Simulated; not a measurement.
Substrate model: beta-cristobalite SiO2(111) with single silanols, 2x2 cell, lowest Si atoms H-capped and held; cell 10.3 x 10.3 Å at 60°; in-plane lattice constant set by hand; about 7 Å thick over the host's atoms, 24 atoms held. All values below come from PBE-D3(BJ) (plane waves to 420 eV, PAW). k mesh 1 x 1 x 1. The slab states were run without spin polarisation. No spin-orbit coupling. Results hold for this slab, coverage and mesh. Energies are static: no zero-point or thermal part. Each state was relaxed from one prepared geometry.

End state of this step: SnCl4 exchanges a ligand with a surface O-H group and HCl forms. Atoms near the product:

```
atom     x (Å)   y (Å)   z (Å)
------  ------  ------  ------
Si(8)    5.165   0.069   7.605
O(21)    4.050   1.111   7.056
O(34)    6.631   0.746   7.502
O(50)    7.623   4.072   9.202
H(51)    4.800   1.235  10.069
O(52)    2.474   4.206   9.242
H(53)    3.180   3.608   9.560
O(54)    4.952  -0.163   9.234
H(55)    4.182  -0.696   9.513
Sn(a0)   8.115   5.093  10.782
Cl(a1)   4.622   2.385  10.745
Cl(a2)   7.008   4.348  12.656
Cl(a3)   7.475   7.347  10.428
Cl(a4)  10.393   5.091  11.061
```

What energy does it take to move HCl into the gas, one a cell, with the surface relaxed behind it, and what are its closest contacts before it leaves?

0.54 eV. Its closest contacts to the rest of the cell: H(51)...O(54) 1.64 Å, H(51)...H(55) 2.10 Å, Cl(a1)...H(53) 2.23 Å.

The cristobalite slab is an idealised model of a hydroxylated silica surface, not a relaxed bulk phase.
